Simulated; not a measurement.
CO on the 1x1 (100) surface of monoclinic ZrO2 (cut with top plane 2 O), one in a 1x1 cell, started at the site 'hollow O-O-O over O at depth 6.9 Å'

Host crystal: monoclinic ZrO2, with a band gap (PBE, scalar-relativistic without spin-orbit coupling).

Method: r2SCAN, at the PBE geometry (plane waves to 500 eV, PAW).

Slab: 26 atoms, 9.4 Å thick at the start under the adsorbate (thin: gaps and levels are the slab's own); k 4x4x1, smearing 0.01 eV, dipole-corrected; single point; no symmetry held, on the structure that PBE left; no spin, no spin-orbit, no U, no dispersion correction. At the end it is bonded to Zr. In PBE it is, or lies within 0.03 eV of, the lowest of the starts that converged; the order may differ at this level.

- adsorption energy against CO(g) at the same level = -0.58 eV
- gap of the slab on its k-mesh = 3.59 eV
- highest filled level below the top vacuum level = 6.84 eV
- change of the step from the bottom to the top vacuum level, against the clean slab = -0.75 eV
- height of the binding atom over the mean of the host atoms within 0.3 Å of the top one = 2.206 bohr
- nearest host atoms of the binding atom = Zr at 2.56 Å, O at 2.90 Å, O at 2.99 Å
- caution = the clean host was not checked against rearrangement in a larger or rattled cell
- cost = about 2.4 core-minutes (a rough figure)

A negative adsorption energy means that the adsorbate is more stable on the surface than in its reference.
